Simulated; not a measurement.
The parent structure is MgS in the rock salt structure (space group Fm-3m, No. 225; a = 5.1551 Å).

Modification: a free-standing slab of 3 layers (6 atoms, 2 a layer) is cut parallel to the (001) planes, with 15 Å of vacuum and the in-plane cell relaxed.

Levels (PAW): PBE-D3(BJ) (420 eV, no SOC); r2SCAN (500 eV, spin-orbit coupling left out).

The geometry is relaxed with PBE-D3(BJ).

| Item | Result |
|---|---|
| PBE-D3(BJ) lowest conduction level above the VBM at special points | M 2.93 eV; Γ 3.53 eV; X 4.62 eV |
| PBE-D3(BJ) smallest direct gap | 3.49 eV |
| PBE-D3(BJ) gap character | indirect, Γ–X (55 % along) → M |

With r2SCAN at the same geometry, the lowest conduction level above the VBM at special points changes from M 2.93 eV; Γ 3.53 eV; X 4.62 eV to M 3.60 eV; Γ 4.31 eV; X 5.20 eV; the smallest direct gap rises by 0.675 eV to 4.16 eV; the gap character remains indirect, Γ–X (55 % along) → M.

Single points use the geometry relaxed with PBE-D3(BJ). Whether these cells are dynamically stable was not tested. The base started in Pnma and relaxed to Fm-3m at this level. Labels are those of the standard path for the cell's own space group.
